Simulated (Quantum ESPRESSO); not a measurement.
Quantum ESPRESSO 7.5, DFT, PBE, plane waves, SSSP 1.1.2 efficiency PBE: graphene sheet, 2x2, atoms displaced (C8), 8 atoms. Basis and mesh were picked for this test and aren't claimed converged.

```yaml
cell: 4.92, 4.92, 20.00 Å; 90, 90, 120°
distance_to_the_nearest_atom: 1.33 to 1.39 Å
task: scf
k mesh: 3×3×1
ecutwfc: 45 Ry
ecutrho: 360 Ry
occupations: smearing
smearing: mv
degauss: 0.02 Ry
conv_thr: 8e-09 Ry
tprnfor: true
tstress: false
k-point pools (-nk): 2
diagonalization: david (default)
k-points computed: 5
bands: 20
electrons: 32
G-vectors of the density: 326257
FFT grid: 60×60×240
```

Settings of this run: mixing_mode = TF, mixing_beta = 1, mixing_ndim = 8; 8 ranks.

```
SCF iteration  band solver's avg # of iterations (first pass)  estimated scf accuracy (Ry)
-------------  ----------------------------------------------  ---------------------------
1                                                         2.0                   0.80219322
2                                                         2.0                   0.05481966
3                                                         8.4                   0.02185177
4                                                         3.0                   0.01105340
5                                                         4.4                   0.00597927
6                                                         3.0                   0.00419900
7                                                         7.0                   0.00237415
8                                                         5.6                   0.00154789
9                                                         5.0                   0.00110834
10                                                        5.6                   0.00078324
11                                                        5.8                   0.00055569
12                                                        6.8                   0.00038398
13                                                        8.2                   0.00021171
14                                                        9.6                   0.00007127
15                                                        8.0                   0.00002010
16                                                        7.0                   0.00000276
17                                                       13.8                   0.00000054
18                                                        5.6                   0.00000010
19                                                        2.6                   0.00000004
20                                                        2.0                   0.00000001
21                                                        2.4                      8.3E-09
22                                                        2.0                      1.7E-09
```

It converged after 22 SCF iterations.

**Question.** Which change of one setting makes this cycle converge in far fewer steps?

**Answer.** This is not unique; one that fits is mixing_mode = plain (11 SCF iterations), all else kept. The other changes of this size gave: mixing_beta = 0.7 (22); mixing_beta = 0.4 (30); mixing_beta = 0.2 (38); mixing_beta = 0.1 (59). The first change moves the result by: energy equal as printed, forces (largest component) 0.12 meV/Å. Counts are of single runs.
